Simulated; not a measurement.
Consider interstitial Cu in Al2ZnSe4 (I-4), charge state +1. Method: PBE, PAW (plane waves to 420 eV).

Cell of 56 host sites held at the relaxed PBE lattice; the Γ point alone; Fermi-Dirac width 0.01 eV, spin-restricted; finite-size errors left in. Static, classical nuclei. The charge state is imposed; whether it is stable for some Fermi level was not computed. Sites that were not tried may lie lower.

Barriers: single points on a 2×2×2 k-point mesh shifted by half a step at the bands' geometries (they differ from the bands' own by up to 0.05 eV, and are uncertain by about as much).

The step: a direct jump of one Cu atom. Atoms about the jump, Cartesian Å from the middle of the jump, before and after:

```csv
atom,x0,y0,z0,x1,y1,z1
Cu1,-0.01,-0.03,1.45,0.01,0.03,-1.45
Se2,-1.44,-1.43,0.08,-1.47,-1.39,0.13
Se3,1.43,1.37,0.08,1.47,1.34,0.15
Se4,1.47,-1.45,-2.76,1.47,-1.43,-2.73
Zn5,0.04,-2.90,-1.35,-0.04,-2.95,-1.28
Al6,2.83,-0.06,-1.33,2.91,-0.01,-1.29
Se7,-1.49,1.39,-2.76,-1.51,1.40,-2.74
Al8,-0.01,-0.03,-4.04,-0.01,-0.02,-4.14
Al9,-2.84,0.01,-1.33,-2.92,-0.04,-1.30
Zn10,-0.06,2.85,-1.35,0.03,2.89,-1.27
Se11,1.39,-1.46,2.82,1.32,-1.42,2.73
```

Predict the transition state.


```tsv
atom	x	y	z
Cu1	0.39	-0.49	-0.73
Se2	-1.61	-1.46	0.10
Se3	1.53	1.48	0.04
Se4	1.48	-1.43	-2.68
Zn5	-0.05	-3.02	-1.26
Al6	2.95	0.02	-1.32
Se7	-1.43	1.34	-2.68
Al8	0.00	-0.03	-4.08
Al9	-2.93	0.00	-1.32
Zn10	-0.03	2.92	-1.33
Se11	1.31	-1.39	2.71
```
It lies 1.02 eV above the start and 0.18 eV above the end. The program found a first-order saddle point.
